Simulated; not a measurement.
Ta: element substitutions

Consider Ta in the bcc (W type) structure (space group Im-3m, No. 229; a = 3.282 Å).

Each row replaces one element on all its sites; cell and atoms are relaxed.

Levels (PAW): PBEsol (420 eV, no SOC); r2SCAN (500 eV, without spin-orbit coupling).

Pressures by level, all at the geometries relaxed with PBEsol:

```json
[
 {"case": "base", "PBEsol": "0.0 GPa", "r2SCAN": "4.4 GPa"},
 {"case": "Ta → Fe", "PBEsol": "0.0 GPa", "r2SCAN": "18.1 GPa"},
 {"case": "Ta → Lu", "PBEsol": "0.0 GPa", "r2SCAN": "2.8 GPa"},
 {"case": "Ta → In", "PBEsol": "0.0 GPa", "r2SCAN": "1.3 GPa"}
]
```

The magnetic state is the one reached from the starting moments; the real material's order can differ, and small cells can't hold many antiferromagnetic ones. Single points use the geometry relaxed with PBEsol. Their cutoffs differ, which shifts pressures a little. No phonon test of stability was made. For Lu and In in this form, whether it has been made was not checked. Spin-polarised in the final run: PBEsol Fe and r2SCAN Fe; the other runs are not. This is not the structure that Lu has at room temperature and ambient pressure. This is not the structure that In has at room temperature and ambient pressure.
